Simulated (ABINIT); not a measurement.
A self-consistent single point of SrO (I4mm, 2 atoms in the cell) with ABINIT.

Computed with PBEsol, norm-conserving pseudopotentials (PseudoDojo nc-sr-04 PBEsol standard) (plane waves; ABINIT 10.0.3).

The change in words: 1 x 1 x 1 supercell, one Sr atom moved by 0.02 angstrom along z. Reference geometry:
```
CELL_PARAMETERS angstrom
      0.00000     2.56710     2.56710
      2.56710     0.00000     2.56710
      2.56710     2.56710     0.00000
ATOMIC_POSITIONS crystal
  Sr 0.00000 0.00000 0.00000
  O  0.50000 0.50000 0.50000
```

Reference input (self-consistent single point, DFT, PBEsol, plane waves, norm-conserving pseudopotentials (PseudoDojo nc-sr-04 PBEsol standard)): pseudos = [Sr.upf, O.upf]; ecut = 1143 eV; occopt = 3; tsmear = 0.05 eV; ngkpt = 6 6 6; nshiftk = 1; shiftk = 0 0 0; potentials = PseudoDojo nc-sr-04 PBEsol standard; nband = 13; kptopt = 1; nstep = 100; tolvrs = 1e-10. This run's input differs from it in these lines:

```diff
@@ -13,3 +13,3 @@
 xred
-         0.0000000000    0.0000000000    0.0000000000
+         0.0038950000    0.0038950000    0.9961050000
          0.5000000000    0.5000000000    0.5000000000
```

Output, abridged:

```
--- !BeginCycle
solver: {iscf: 7, nstep: 100, nline: 4, wfoptalg: 0, }
tolerances: {tolvrs: 1.00E-10, }
...

     iter   Etot(hartree)      deltaE(h)  residm     vres2
 ETOT  1  -50.619110338488    -5.062E+01 8.919E-02 1.317E+03
 ETOT  2  -50.291525132003     3.276E-01 9.279E-02 3.267E+03
 ETOT  3  -50.796503583093    -5.050E-01 1.002E-02 8.515E+01
 ETOT  4  -50.809616886426    -1.311E-02 2.378E-03 1.886E+00
 ETOT  5  -50.809442099817     1.748E-04 1.212E-03 2.112E+00
   [... 2 lines left out ...]
 ETOT  8  -50.809777189409    -2.503E-08 6.238E-04 2.215E-04
 ETOT  9  -50.809777229337    -3.993E-08 2.670E-04 1.708E-06
 ETOT 10  -50.809777229608    -2.709E-10 2.259E-04 4.650E-08
 ETOT 11  -50.809777229618    -9.784E-12 8.580E-05 5.243E-11
 At SCF step   11       vres2   =  5.24E-11 < tolvrs=  1.00E-10 =>converged.

 Cartesian components of stress tensor (hartree/bohr^3)
  sigma(1 1)=  2.86165726E-05  sigma(3 2)=  0.00000000E+00
  sigma(2 2)=  2.86165726E-05  sigma(3 1)=  0.00000000E+00
  sigma(3 3)=  2.71200771E-05  sigma(2 1)=  0.00000000E+00

 ----iterations are completed or convergence reached----

 reduced coordinates (array xred) for    2 atoms
       0.003895000000      0.003895000000      0.996105000000
       0.500000000000      0.500000000000      0.500000000000
 cartesian forces (eV/Angstrom) at end:
    1     -0.00000000000000     0.00000000000000    -0.03916278968106
    2      0.00000000000000    -0.00000000000000     0.03916278968106
 frms,max,avg= 2.2610647E-02 3.9162790E-02   0.000E+00  0.000E+00  1.502E-07 e/A
   [... lines left out ...]
 Fermi (or HOMO) energy (hartree) =   0.27328   Average Vxc (hartree)=  -0.38738
 Fermi (or HOMO) energy (eV) =   7.43625   Average Vxc (eV)= -10.54110
   [... lines left out ...]
total_energy        : -5.08097772296179E+01
total_energy_eV     : -1.38260435203622E+03
band_energy         : -3.40836222392165E+00
...

-Cartesian components of stress tensor (GPa)         [Pressure= -8.2725E-01 GPa]
- sigma(1 1)=  8.41928490E-01  sigma(3 2)=  0.00000000E+00
- sigma(2 2)=  8.41928490E-01  sigma(3 1)=  0.00000000E+00
- sigma(3 3)=  7.97900082E-01  sigma(2 1)=  0.00000000E+00

 Calculation completed.
```

The run converged in 11 iterations. Against the reference run the free energy is nearly the same (within 1 meV/atom), the pressure hardly changes (-0.84 to -0.83 GPa), the largest force goes from 0.000 to 0.039 eV/Å and the gap on the mesh moves little (3.208 to 3.209 eV).

The starting cell has typed, rounded lattice constants, without a prior relaxation at this level. Its lattice was rescaled by up to half a per cent. For this run, on top of that: 1 x 1 x 1 supercell, one Sr atom moved by 0.02 angstrom along z.

Cost on one core of a shared machine: roughly 60 s.
